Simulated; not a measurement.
**How the bulk modulus of Ta₂O₅ (C2/m, No. 12, 7 atoms in the cell; start mp-1179062) moves with the method**

No measured value is used here.

| level (code) | value (GPa) | cell (Å³/atom) |
|---|---|---|
| LDA | 7.67 | 16.53 |
| PBEsol | 21.3 | 17.91 |
| r²SCAN | 18.1 | 17.52 |

Density-functional levels without +SOC have no spin–orbit coupling. LDA, PBEsol, r²SCAN: the bulk modulus is −V dP/dV from two relaxed cells at ±2 % in volume. The relaxed LDA and r²SCAN cells are C2/m; the PBEsol one is C2, very close to C2/m. No larger distorted cell was tried, so each can be a saddle point above one. Each level is taken at its own relaxed cell. Cutoffs differ between the levels. The program's density-functional and Hartree–Fock values are scalar-relativistic unless marked +SOC, with PAW data made under PBE.

The start is a Materials Project structure, which need not be a measured phase. It is an open framework that changes shape easily with volume, hence the low bulk moduli. The known dense phases of Ta₂O₅ are far stiffer.

The program is a first-principles code.
